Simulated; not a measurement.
Where the default PAW files enter, the runs use the earlier of the program's two default sets.

Crystal: Rb2PtCl6 (Fm-3m, not sure to be the ambient phase, 9 atoms a cell, 27.6 Å³ an atom); both levels run on this one cell.

Complex bands along the normal of (111) by the program (plane waves, PAW, no spin-orbit coupling). r2SCAN gives a gap of 2.13 eV and a slowest mid-gap decay of 0.357 1/Å.

### Question
What does PBE give on the same cell, and what does that do to the current through 2 nm?

### Answer
Gap 1.82 eV, κ = 0.337 1/Å. The mid-gap transmission through 2 nm changes by exp(2 × 20 × (0.357 − 0.337)) = a factor of 2.2 against r2SCAN.

The program is an electronic-structure code.
